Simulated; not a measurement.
# Response to strain in IrO2

Start from IrO₂ in the rutile structure (space group P4_2/mnm, No. 136; a = 4.488 Å, c = 3.161 Å). Axes: x, y, z lie along a, b, c of the conventional cell.

Strains are applied to the cell and any free atomic positions relax; under biaxial strain the out-of-plane vector relaxes too.

Calculations: r2SCAN (plane waves to 500 eV, PAW, scalar-relativistic without spin-orbit coupling).

Notes on the quantities. pressure: mean of the normal stresses, compression positive.

```csv
change,volume per atom,pressure
base,10.61 Å³,0.0 GPa
"biaxial strain +0.27 %, plane normal [001], relaxed out of plane",10.65 Å³,-0.9 GPa
"biaxial strain +1.27 %, plane normal [001], relaxed out of plane",10.80 Å³,-3.9 GPa
"biaxial strain +1.60 %, plane normal [001], relaxed out of plane",10.84 Å³,-4.8 GPa
isotropic strain −0.58 %,10.43 Å³,5.6 GPa
isotropic strain +1.02 %,10.94 Å³,-8.6 GPa
```

Without a gap, meshes like the base's 11×11×15 leave anisotropic stresses uncertain by several tenths of a GPa, and small strain energies with them. No phonon test of stability was made. No Hubbard U is applied, and correlation can decide whether such a compound is a metal. All final runs are without spin polarisation.

The program is a first-principles code.
